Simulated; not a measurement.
Take PbI2 in the CdI2 type structure (space group P-3m1, No. 164; a = 4.5599 Å, c = 7.0539 Å) as the base. Axes: x lies along a and z along c of the hexagonal cell.

Level of theory: r2SCAN+rVV10, without spin-orbit coupling.

For the base:

The shortest interatomic distance comes out as 3.236 Å, the gap character is direct at A and the electron mass is 1.3 mₑ along k, 0.24 mₑ across (at A). The hole mass is 0.61 mₑ along k, 1.0 mₑ across (at A).

One thing is altered: biaxial strain −0.64 %, plane normal [001], relaxed out of plane (Cartesian); in-plane vectors clamped, the third vector and the atoms free.

Question: What happens to the out-of-plane strain, shortest interatomic distance, gap character, electron mass and hole mass?

Answer: The out-of-plane strain comes out as +0.59 %; the shortest interatomic distance falls by 0.004 Å, from 3.236 Å to 3.232 Å; the gap character remains direct at A; the electron mass becomes 1.2 mₑ along k, 0.24 mₑ across (at A) (base: 1.3 mₑ along k, 0.24 mₑ across (at A)); the hole mass changes from 0.61 mₑ along k, 1.0 mₑ across (at A) to 0.56 mₑ along k, 1.1 mₑ across (at A).

Spin-orbit coupling, missing from the scalar runs, can matter with I and Pb. Masses are band curvatures over ±0.01 Å⁻¹ around the edge. Along k means along the line from Γ to the band edge. Whether these cells are dynamically stable was not tested.
